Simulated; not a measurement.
## Worked sum: formation energy of Zn4TeS3 (P-4m2) from the elements

This concerns the formation energy of Zn4TeS3 (P-4m2) from the elements. Reaction: 3 S (Fddd) + Te (P3₁21) + 4 Zn (hcp) → Zn4TeS3 (P-4m2). A negative value means that the right-hand side lies lower. The value is per atom of the solid.

Zn4TeS3 (P-4m2), 8 atoms in the cell; this is a structure built by hand that this text hasn't matched to a measured one. Conventional cell: a = b = 3.9416 Å, c = 11.0276 Å, α = β = γ = 90.00°.

Method: PAW, neutral cells at 0 K with nuclei at rest, on structures from PBE+D3(BJ). The program runs with its default PAW set. Other levels take these structures. The lattices are those relaxed with PBE+D3(BJ), so at other levels the solids can be strained. Larger cells are relaxed from a start prepared with the learned potential CHGNet, on a coarser mesh till forces fall under 0.03 eV/Å, which some starts already meet. The PAW files were made for PBE and serve at the other functionals too. Space groups of crystals are read within 0.01 Å. Spin-orbit coupling is left out.

Total energies of the cells in eV, at zero smearing width. They compare only within one column; the weights balance every element.

```csv
cell,atoms,weight,r2SCAN+D4
Zn4TeS3 (P-4m2),8,+32/3,-23022.55109
S (Fddd),32,−1,-28989.14945
Te (P3₁21),3,−32/9,-20984.87285
Zn (hcp),2,−64/3,-6651.58269
```

r2SCAN+D4: 32/3 × (-23022.55109) − (-28989.14945) − 32/9 × (-20984.87285) − 64/3 × (-6651.58269) = -71.417 eV; dividing by 85.3333 atoms gives -0.84 eV/atom.

What follows from the r2SCAN+D4 value: A formula unit of Zn4TeS3 has 8 atoms, so it forms with -0.8369 × 8 = -6.695 eV, or -646.0 kJ/mol at 96.485 kJ/mol per eV.
